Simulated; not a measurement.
Structure of amorphous Si56H7 on silicon (111) (periodic cell): Atoms 1 to 64 are the crystal's; the lateral cell is the crystal's, and c was relaxed.

```xyz
127
Lattice="7.7356 0.0000 0.0000 0.0000 13.3984 0.0000 0.0000 0.0000 23.7276" Properties=species:S:1:pos:R:3 pbc="T T T"
Si     2.1457     1.2104     0.2953
Si     0.3216     4.6001    23.7225
Si     2.4141     7.8452     0.3247
Si     0.4880    11.2533     0.4601
Si     6.1359     1.0321     0.3257
Si     4.3535     4.4406    23.6545
Si     6.2147     7.8275     0.2116
Si     4.1387    11.2833     0.3697
Si     0.3233     0.0506     1.2557
Si     2.2991     3.5000     0.7702
Si     0.4084     6.7388     1.0095
Si     2.3500    10.0280     1.2421
Si     4.1020     0.1154     1.1116
Si     6.2133     3.3542     0.8926
Si     4.3265     6.6308     0.9612
Si     6.1841    10.1118     0.8575
Si     0.3021     0.0495     3.5636
Si     2.2740     3.4365     3.2157
Si     0.3606     6.7389     3.3784
Si     2.2811    10.0841     3.5549
Si     4.1402     0.0558     3.4648
Si     6.1537     3.3679     3.2958
Si     4.2398     6.6926     3.3426
Si     6.1283    10.1043     3.3000
Si     0.3632     2.3172     4.1469
Si     2.2900     5.6123     4.1334
Si     0.3008     8.9751     4.1692
Si     2.2371    12.3300     4.2965
Si     4.1776     2.3212     4.1220
Si     6.1599     5.5816     4.1426
Si     4.2387     8.9365     4.1693
Si     6.0767    12.2978     4.2114
Si     0.3231     2.2792     6.5216
Si     2.2452     5.6030     6.4967
Si     0.2996     8.9781     6.5288
Si     2.2067    12.3384     6.6411
Si     4.1505     2.3072     6.5110
Si     6.1073     5.5825     6.5201
Si     4.1953     8.9498     6.5420
Si     6.0563    12.2875     6.5767
Si     2.2448     1.1925     7.3946
Si     0.3174     4.4916     7.3007
Si     2.2337     7.8312     7.2766
Si     0.2675    11.1942     7.3832
Si     6.0859     1.1547     7.2535
Si     4.1494     4.5146     7.3637
Si     6.1299     7.8161     7.2783
Si     4.1143    11.1821     7.3865
Si     2.2293     1.2196     9.7958
Si     0.2726     4.4950     9.6511
Si     2.1904     7.8252     9.6438
Si     0.2441    11.1964     9.7594
Si     6.0678     1.1484     9.6132
Si     4.0863     4.5146     9.7560
Si     6.0695     7.8547     9.6135
Si     4.0519    11.2052     9.7563
Si     0.2650     0.0704    10.4340
Si     2.1475     3.4431    10.6674
Si     0.2473     6.7137    10.4268
Si     2.1293     9.9872    10.5542
Si     4.1701     0.0683    10.5481
Si     6.0542     3.3778    10.3568
Si     4.1433     6.7724    10.4434
Si     6.0005    10.0737    10.4003
Si     3.7388     2.7905    17.7136
Si     4.5446    12.9531    16.6728
Si     1.3540     6.7784    14.7025
Si     3.7594     9.0374    16.3292
Si     7.4165     9.6338    13.9501
Si     1.6762     3.9274    17.4276
Si     0.8516     7.3775    18.8388
Si     0.4536     6.0411    12.6753
Si     4.6583     7.3563    12.6649
Si     6.4970     7.3955    21.6505
Si     1.3833     0.9760    15.9952
Si     3.1068     8.1128    14.1890
Si     6.6619    12.7955    17.7347
Si     2.7670     0.6971    17.9234
Si     6.7686     1.6496    18.5835
Si     1.8062     9.0231    17.5108
Si     1.3179    11.8496    22.0943
Si     0.3035    10.8275    20.2130
Si     7.4178     5.1508    21.4110
Si     4.4667     7.7520    20.3735
Si     5.1320     4.2674    21.2758
Si     4.0193     0.4923    20.7447
Si     7.5679     2.7015    16.5401
Si     5.9484    10.9941    19.0863
Si     3.0717     1.3786    14.4014
Si     7.6124    13.3197    20.2557
Si     7.3630     3.8450    14.2948
Si     0.5833     8.5722    20.8019
Si     3.7587    11.1132    13.4582
Si     1.9381    11.1470    18.5532
Si     4.9084     2.4389    15.6243
Si     1.3226     1.8082    19.5778
Si     1.8956     0.7299    21.7212
Si     3.3223    11.2478    15.7405
Si     6.1040     6.0766    14.0455
Si     6.5857     7.3424    17.6511
Si     5.2867     5.3683    17.7795
Si     3.8819     5.5874    19.7512
Si     3.8596    11.7539    19.8118
Si     5.8868    10.9248    22.0642
Si     5.9571    13.3371    21.9712
Si     1.9017     9.7351    12.9287
Si     5.7996     0.1950    14.7211
Si     7.5061    11.8725    14.6370
Si     5.4921     9.6060    12.6280
Si     7.0973     7.7391    15.3937
Si     3.3969    10.7093    21.8907
Si     2.7136     8.4793    21.7991
Si     4.2283    13.3261    12.9376
Si     1.6477     3.9912    13.0259
Si     4.8411     2.4320    19.7485
Si     1.4972     5.2234    19.4607
Si     4.7123     4.8127    15.5424
Si     2.3832     4.7748    15.2416
Si     5.0818     8.9400    18.3514
Si     1.0334    12.1512    16.5375
H      6.0791     3.3258    11.8551
H      6.3155     3.0174    13.5908
H      6.3359     4.3516    18.1945
H      0.6769    12.3632    13.5292
H      0.1737     0.1450    11.9317
H      2.2799     2.2820    13.4074
H      0.6611     9.4050    16.5833
```

Method: PBE, scalar-relativistic without spin-orbit coupling (plane waves to 420 eV, PAW).

The film was packed at random, melted and quenched on the CHGNet potential while the crystal's atoms were held, annealed with the faces free, and all was then relaxed with DFT. The hot cell started wider than the set density and was brought back towards it in steps. It is the lowest in DFT energy of 4 quenches. It is a model cell: composition and starting density were chosen by hand. No dispersion term was used.

Cut-offs for bonds: Si-Si 2.70 Å, Si-H 1.72 Å, H-H 0.90 Å.

### Question
Which bonds join crystal and film, and how many per nm² of interface (two interfaces a cell)?

### Answer
Si-Si: 15 (7.2 per nm²), Si-H: 2 (1.0 per nm²).

### Question
Give the coordination and bond lengths of the film's atoms.

### Answer

```yaml
Mean coordination of Si: 4.11 (1 with 3, 48 with 4, 7 with 5)
Mean coordination of H: 1.00 (7 with 1)
Mean Si-Si bond: 2.396 Å (spread 0.075 Å)
Mean Si-H bond: 1.525 Å (spread 0.018 Å)
Bond angle at Si: mean 107.4°, spread 17.4°
```
